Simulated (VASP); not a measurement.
# InP: band gap against strain

InP (zinc blende, F-43m, 25.712 Å³/atom and stress up to 0.05 GPa in the relaxed cell, cube axes along x, y and z) under an engineering shear γ in the xy plane. r2SCAN in VASP (plane waves, PAW), 480 eV, 10×10×10 Γ-centred mesh, Gaussian smearing 0.05 eV; ions are relaxed, or left where forces stay under 0.02 eV/Å, within the symmetry of each cell. Gaps are the smallest on the run's k-mesh, which can miss an edge that lies off it, without spin-orbit coupling; in all rows the valence edge lies at Γ and the conduction edge at Γ.

Here s stands for strain and Eg for gap.

| strain (%) | gap (eV) |
|---|---|
| 0.00 | 1.044 |
| 0.50 | 1.027 |
| 1.00 | 1.009 |
| 1.50 | 0.989 |
| 2.50 | ? |

Fit Eg against s with a straight line, and predict the withheld value at s = 2.50.

Means: s 0.75000, Eg 1.0172. About the means, the sum of products is -0.045750 and the sum of squares of s is 1.2500; the slope is their ratio. Least squares gives Eg = 1.0447 - 0.03660·s. Residuals (row less fit): -0.0007, 0.0006, 0.0009, -0.0008; standard error 0.0011 (degrees of freedom: 2). Over these rows the gap moves by -3.66 ± 0.10 eV per unit strain. At the withheld row, Eg = 1.0447 - 0.03660 × 2.5 = 0.9532 eV. The calculation gives 0.948 eV, 0.0052 eV below the prediction (5.4 % of the range of Eg in the table). The row lies outside the fitted rows, so this is an extrapolation. From the scatter of the fitted rows alone, a prediction at this place has a standard error of 0.0021 eV, so the miss is 2.5 times that.

A polynomial of degree 2 through the 5 other runs of the series gives 0.948 there, so most of the miss is curvature that the fit leaves out. Spin-orbit coupling is left out, which can shift this property for InP. Rows are the converged runs of the series near zero and its far end, less any whose ions stayed unrelaxed beside relaxed ones; series whose fitted rows scatter by over a few per cent of the range, as at a crossing or softening among them, aren't shown in this form. Most that stay on the fit to the last digits aren't either.
